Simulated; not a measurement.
Start of a relaxation of BAs 9R (hch) (a stacking that need not occur in nature):

```xyz
18
Lattice="3.4008 0.0000 0.0000 -1.7004 2.9452 0.0000 0.0000 0.0000 24.9907" Properties=species:S:1:pos:R:3 pbc="T T T"
B      0.0000     0.0000     0.0000
As     0.0000     0.0000     2.0826
B      0.0000     3.9269     2.7768
As     0.0000     3.9269     4.8593
B      0.0000     1.9635     5.5535
As     0.0000     1.9635     7.6361
B      0.0000     3.9269     8.3302
As     0.0000     3.9269    10.4128
B      0.0000     1.9635    11.1070
As     0.0000     1.9635    13.1896
B      0.0000     0.0000    13.8837
As     0.0000     0.0000    15.9663
B      0.0000     1.9635    16.6605
As     0.0000     1.9635    18.7431
B      0.0000     0.0000    19.4372
As     0.0000     0.0000    21.5198
B      0.0000     3.9269    22.2140
As     0.0000     3.9269    24.2965
```

Calculation: PBE (plane waves to 420 eV, PAW). Scalar-relativistic, without spin–orbit coupling. Its k-point mesh 9×9×2, Fermi–Dirac width 0.01 eV.

Held fixed: nothing of the cell; free forces relaxed under 0.01 eV/Å.

Problem. What does it relax into, and how much energy is released?

Solution. The energy falls by 0.019 eV, and the end has space group R3m, which the start had and the run cannot lower.

```xyz
18
Lattice="3.3892 0.0000 0.0000 -1.6946 2.9351 0.0000 0.0000 0.0000 25.1260" Properties=species:S:1:pos:R:3 pbc="T T T"
B      0.0000     0.0000     0.0021
As     0.0000     0.0000     2.1000
B      0.0000     3.9135     2.8007
As     0.0000     3.9135     4.8783
B      0.0000     1.9568     5.5757
As     0.0000     1.9568     7.6753
B      0.0000     3.9135     8.3774
As     0.0000     3.9135    10.4754
B      0.0000     1.9568    11.1761
As     0.0000     1.9568    13.2536
B      0.0000     0.0000    13.9511
As     0.0000     0.0000    16.0507
B      0.0000     1.9568    16.7528
As     0.0000     1.9568    18.8507
B      0.0000     0.0000    19.5514
As     0.0000     0.0000    21.6290
B      0.0000     3.9135    22.3264
As     0.0000     3.9135    24.4260
```
